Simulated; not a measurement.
Starting structure for a constructed model of the (111)A surface of zinc-blende CdTe, from a spin-polarised start, Cd-terminated, 2x2 Te adatom at T1 (bottom of the slab: 2 H on 4 bottom sites).

```xyz
35
Lattice="9.3621 0.0000 0.0000 -4.6810 8.1078 0.0000 0.0000 0.0000 33.5000" Properties=species:S:1:pos:R:3 pbc="T T T"
Te     0.0000     0.0000     9.9542
Te     4.6810     0.0000     9.9542
Te    -2.3405     4.0539     9.9542
Te     2.3405     4.0539     9.9542
Cd     2.3405     1.3513    10.9097
Cd     7.0216     1.3513    10.9097
Cd     0.0000     5.4052    10.9097
Cd     4.6810     5.4052    10.9097
Te     2.3405     1.3513    13.7762
Te     7.0216     1.3513    13.7762
Te     0.0000     5.4052    13.7762
Te     4.6810     5.4052    13.7762
Cd     0.0000     2.7026    14.7317
Cd     4.6810     2.7026    14.7317
Cd    -2.3405     6.7565    14.7317
Cd     2.3405     6.7565    14.7317
Te     0.0000     2.7026    17.5983
Te     4.6810     2.7026    17.5983
Te    -2.3405     6.7565    17.5983
Te     2.3405     6.7565    17.5983
Cd     0.0000     0.0000    18.5538
Cd     4.6810     0.0000    18.5538
Cd    -2.3405     4.0539    18.5538
Cd     2.3405     4.0539    18.5538
Te     0.0000     0.0000    21.4203
Te     4.6810     0.0000    21.4203
Te    -2.3405     4.0539    21.4203
Te     2.3405     4.0539    21.4203
Cd     2.3405     1.3513    22.3758
Cd     7.0216     1.3513    22.3758
Cd     0.0000     5.4052    22.3758
Cd     4.6810     5.4052    22.3758
H      0.0000     0.0000     8.2042
H      2.3405     4.0539     8.2042
Te     2.3405     1.3513    25.2958
```

Method: PBE (plane waves to 420 eV, PAW).

Set-up: 35 atoms, 17.1 Å thick at the start with caps and adatoms; mesh 3x3x1; 0.025 eV smearing; dipole correction on; 8 atoms held, the rest relaxed; start symmetry kept, larger cells not searched; spin-polarised from one start with parallel moments (other orders not tried), no spin-orbit, no U. Held atoms (counted from 1): 9, 10, 11, 12, 13, 14, 15, 16.

Problem. Which atoms move most when this structure relaxes, how far, and what energy is gained?

Solution. the energy falls by 1.60 eV. The run ends with a moment of 0.4 μB a cell, a value that depends on the mesh. In PBE it lies 0.30 eV a 1x1 cell over the lowest computed structure of the same composition (2x2 Te adatom at H3). Moves over a fifth of the largest (Å, atoms counted from 1):

| atom | Δx | Δy | Δz |
|---|---|---|---|
| Cd29 | 0.01 | 0.00 | 0.88 |
| Cd30 | 0.00 | -0.14 | -0.65 |
| Cd31 | 0.12 | 0.07 | -0.65 |
| Cd32 | -0.12 | 0.07 | -0.65 |
| Te35 | 0.00 | 0.00 | 0.55 |
| H33 | 0.04 | -0.02 | 0.42 |
| H34 | 0.04 | -0.03 | 0.42 |
| Te1 | -0.04 | 0.02 | 0.34 |
| Te4 | -0.04 | 0.02 | 0.34 |
| Cd6 | -0.29 | 0.16 | 0.00 |
| Cd7 | -0.28 | 0.17 | 0.00 |
| Te2 | 0.03 | -0.02 | -0.30 |
| Te3 | 0.03 | -0.02 | -0.30 |
| Cd5 | 0.22 | -0.13 | 0.00 |
| Cd8 | 0.22 | -0.13 | 0.00 |
| Te25 | 0.19 | 0.11 | 0.05 |
| Te26 | -0.19 | 0.11 | 0.04 |
| Te28 | 0.00 | -0.22 | 0.05 |

Path of the relaxation:

```
step  E − E_final (eV)
----  ----------------
1                1.600
2                0.705
3                0.326
4                0.141
5                0.030
6                0.004
7                0.000
8                0.000
```
